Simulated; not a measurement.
Base system: WO3 (space group P6/mmm, No. 191; a = 7.4423 Å, c = 3.8261 Å).

(Cell as relaxed with PBE.)

Levels (PAW): PBE (420 eV, scalar-relativistic without spin-orbit coupling); PBEsol (420 eV, without spin-orbit coupling).

Each level relaxes its own structure.

```
base                      PBE    PBEsol
-------------------  --------  --------
volume per atom      15.29 Å³  14.97 Å³
lattice parameter a   7.442 Å   7.390 Å
band gap              0.66 eV   0.61 eV
```

The change: a hydrostatic pressure of 0.3 GPa.

```csv
quantity,PBE,PBEsol
band gap,0.66 eV,0.61 eV
lattice parameter a,7.438 Å,7.385 Å
shift of the gap caused by the change,0.00 eV,0.00 eV
gap character,"indirect, A → Γ","indirect, A → Γ"
```

PBE's band gap lies 0.05 eV above PBEsol's; PBE's lattice parameter a lies 0.053 Å above PBEsol's (0.7 %); the two agree on the shift of the gap caused by the change and gap character. Neither level is exact; PBEsol is the comparison here, not a measurement.

Spin-orbit coupling, missing from the scalar runs, can matter with W. Load acts through the strain it causes; cell and atoms are relaxed under it. Whether these cells are dynamically stable was not tested.
